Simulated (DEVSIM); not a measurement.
System: GaP p-i-n diode, at 300 K.

Layer 1 from the left is GaP, thickness (μm) 0.540, Na (cm⁻³) 6e17, τn (s) 8.7e-7, τp (s) 8.7e-7. Layer 2 from the left is GaP, thickness (μm) 0.300, Nd (cm⁻³) 7.3e11, τn (s) 8.7e-7, τp (s) 8.7e-7. Layer 3 from the left is GaP, thickness (μm) 1.90, Nd (cm⁻³) 3e17, τn (s) 8.7e-7, τp (s) 8.7e-7.

Left contact: ohmic. Right contact: ohmic. Voltage is applied to the left contact. Recombination: SRH at mid-gap, radiative, Auger. Mobility is μmin + (μ − μmin)/(1 + (N/Nref)^α).

This is a model device: material constants are rounded textbook-type values typed into the input, and sizes, dopings and lifetimes were drawn at random. Values at 300 K.

GaP: gap (eV) 2.26, affinity (eV) 3.8, permittivity 11.1, Nc (cm⁻³) 1.8e19, Nv (cm⁻³) 1.9e19, μn (cm²/Vs) 250, μp (cm²/Vs) 150, μn,min 10, μp,min 10, Nref,n 4.4e18, Nref,p 1e18, αn 0.8, αp 0.85, B (cm³/s) 1e-13, Cn (cm⁶/s) 1e-30, Cp (cm⁶/s) 1e-30.

DEVSIM, 1D drift-diffusion, Boltzmann statistics, complete ionisation; no tunnelling, impact ionisation, image-force lowering or self-heating.

### Question
What does the simulation give for the potential step across the device at zero bias, the dark forward voltage at 100 A/cm², the dark forward voltage at 1 A/cm²?

### Answer
potential step across the device at zero bias 2.065 V; dark forward voltage at 100 A/cm² 1.960 V; dark forward voltage at 1 A/cm² 1.838 V.
